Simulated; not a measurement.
The reference is PbSe in the rock salt structure (space group Fm-3m, No. 225; a = 6.218 Å). Axes: x, y, z lie along the cube axes.

Method: PBE, spin-orbit coupling left out.

Base values:

| Property | Value |
|---|---|
| Hole mass | 0.18 mₑ along k, 0.11 mₑ across (at L) |
| Pressure | -0.1 kbar |
| Valley order | L along ⟨111⟩ 0.43 eV; a point along ⟨110⟩, about 0.6 Å⁻¹ from Γ 1.22 eV |

Now apply this change: the cell is compressed by 4.07 % along z with no lateral relaxation; the atoms relax in the strained cell.

Problem. How does this affect the hole mass?

Solution. The hole mass goes from 0.18 mₑ along k, 0.11 mₑ across (at L) to 0.076 mₑ along z, 0.12 mₑ across (at L).

Problem. What happens to the pressure?

Solution. The pressure (mean of the normal stresses, compression positive) increases by 23.9 kbar (-0.1 kbar → 23.8 kbar).

Problem. What does the calculation give for the energy relative to the base after the change?

Solution. The energy goes up by 21 meV/atom.

Problem. How does this affect the valley order?

Solution. The valley order (the lowest conduction-band minima on the path, energy above the VBM, named in the base's zone) goes from L along ⟨111⟩ 0.43 eV; a point along ⟨110⟩, about 0.6 Å⁻¹ from Γ 1.22 eV to L along [1-11] 0.25 eV; a point along [1-10], about 0.6 Å⁻¹ from Γ 1.12 eV.

With Pb present, leaving out spin-orbit coupling can change the band edges. The levels and masses belong to the bands next to the band gap. Masses are band curvatures over ±0.01 Å⁻¹ around the edge. Along k means along the line from Γ to the band edge. Stability against distortions was not tested.
